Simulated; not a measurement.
Start from GaSe in the beta-GaS type structure (space group P6_3/mmc, No. 194; a = 3.705 Å, c = 15.508 Å; layered, stacked along the Cartesian z axis).

It is then changed as follows: cell and atoms relaxed at a pressure of 4.2 GPa.

Levels (PAW, earlier PAW set): PBEsol-D3(BJ) (420 eV, spin-orbit coupling left out); r2SCAN (500 eV, no spin-orbit coupling); HSE06 (420 eV, no spin-orbit coupling); PBEsol+SOC (420 eV, spin-orbit coupling included).

One geometry, relaxed with PBEsol-D3(BJ), under each level:

The valence-band top lists the three highest levels at Γ (Kramers pairs under SOC), from the VBM.

| level | band gap | lowest conduction level above the VBM at special points | valence-band top at Γ | electron mass | hole mass |
|---|---|---|---|---|---|
| PBEsol-D3(BJ) | 0.55 eV | K 0.55 eV; M 0.62 eV; H 0.98 eV; L 1.04 eV | 0.00, -1.21, -1.21 eV | 0.37 mₑ (at K) | – |
| r2SCAN | 0.86 eV | K 0.86 eV; M 1.05 eV; H 1.29 eV; L 1.43 eV | – | – | – |
| HSE06 | 1.17 eV | K 1.17 eV; M 1.40 eV; H 1.61 eV; Γ 2.23 eV (L not listed) | – | – | – |
| PBEsol+SOC | 0.52 eV | K 0.52 eV; M 0.59 eV; H 0.94 eV; L 1.01 eV | 0.00, -1.09, -1.23 eV | 0.37 mₑ (at K) | 0.080 mₑ along c, 3.0 mₑ across (at Γ) |

Single points use the geometry relaxed with PBEsol-D3(BJ). Their cutoffs differ, which shifts pressures a little. The hybrid gap comes from the SCF mesh plus the semilocal run's edge points and a few special points and is an upper bound. The spin-orbit shifts are approximate. Load acts through the strain it causes; cell and atoms are relaxed under it. Masses are band curvatures over ±0.01 Å⁻¹ around the edge. Stability against distortions was not tested.
